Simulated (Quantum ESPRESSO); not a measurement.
Refining one setting for a (111) slab of MoSi2 (cut from a parent of space group no. 139; 18 atoms in the cell)

```yaml
crystal:
  lattice:
    - [4.58502, 0.00000, 0.00000]
    - [2.29251, 8.25329, 0.00000]
    - [0.00000, 0.00000, 18.17070]
  atoms:
    - { symbol: Si, position: [0.86282, 0.17436, 0.42980] }
    - { symbol: Si, position: [0.74580, 0.40840, 0.33020] }
    - { symbol: Si, position: [0.59353, 0.71294, 0.36980] }
    - { symbol: Si, position: [0.01509, 0.86982, 0.39020] }
    - { symbol: Si, position: [0.40140, 0.09720, 0.54980] }
    - { symbol: Si, position: [0.28438, 0.33124, 0.45020] }
    - { symbol: Si, position: [0.13211, 0.63578, 0.48980] }
    - { symbol: Si, position: [0.55367, 0.79266, 0.51020] }
    - { symbol: Si, position: [0.93998, 0.02005, 0.66980] }
    - { symbol: Si, position: [0.82296, 0.25408, 0.57020] }
    - { symbol: Si, position: [0.67069, 0.55862, 0.60980] }
    - { symbol: Si, position: [0.09225, 0.71551, 0.63020] }
    - { symbol: Mo, position: [0.43896, 0.02209, 0.41000] }
    - { symbol: Mo, position: [0.16967, 0.56067, 0.35000] }
    - { symbol: Mo, position: [0.97753, 0.94493, 0.53000] }
    - { symbol: Mo, position: [0.70824, 0.48351, 0.47000] }
    - { symbol: Mo, position: [0.51611, 0.86778, 0.65000] }
    - { symbol: Mo, position: [0.24682, 0.40635, 0.59000] }
```

Computed with PBE, GBRV 1.5 ultrasoft (PBE) pseudopotentials (plane waves; Quantum ESPRESSO).

The starting cell has typed, rounded lattice constants, without a prior relaxation at this level. The slab is cut from that crystal, and its faces are unrelaxed. Its lattice was rescaled in the plane by a random factor within 2.5 % of one. Spin polarisation is off. In the base run, forces exceed 1 eV/Å. Without a gap this mesh is coarse (it stands for a supercell whose shortest in-plane vector is 18 Å).

Held fixed: occupations = smearing; smearing = gauss; degauss = 0.0147 Ry; mixing_mode = local-TF; potentials = {Si: si_pbe_v1.uspp.F.UPF, Mo: mo_pbe_v1.uspp.F.UPF}; K_POINTS = automatic 4 4 1 0 0 0; tefield = true; dipfield = true; edir = 3; emaxpos = 0.97; eopreg = 0.05; eamp = 0; conv_thr = 1e-11 Ry; mixing_beta = 0.4. Moved along with it: ecutrho.

ΔF is the free energy per atom less that of the last row (40 Ry).

```json
[
 {"ecutwfc": "16 Ry", "ΔF (meV/atom)": "177.3", "largest force (eV/Å)": "1.530", "plane waves": "5050", "iterations": "30"},
 {"ecutwfc": "20 Ry", "ΔF (meV/atom)": "90.5", "largest force (eV/Å)": "1.540", "plane waves": "7046", "iterations": "29"},
 {"ecutwfc": "24 Ry", "ΔF (meV/atom)": "60.8", "largest force (eV/Å)": "1.530", "plane waves": "9251", "iterations": "29"},
 {"ecutwfc": "28 Ry", "ΔF (meV/atom)": "?", "largest force (eV/Å)": "1.531", "plane waves": "11633", "iterations": "26"},
 {"ecutwfc": "32 Ry", "ΔF (meV/atom)": "?", "largest force (eV/Å)": "1.530", "plane waves": "14212", "iterations": "28"},
 {"ecutwfc": "36 Ry", "ΔF (meV/atom)": "0.78", "largest force (eV/Å)": "1.536", "plane waves": "16997", "iterations": "26"},
 {"ecutwfc": "40 Ry", "ΔF (meV/atom)": "0.00", "largest force (eV/Å)": "1.537", "plane waves": "19860", "iterations": "25"}
]
```

Task: Some entries are withheld; supply them.

Result: 
- 28 Ry, ΔF (meV/atom): 19.3
- 32 Ry, ΔF (meV/atom): 3.3
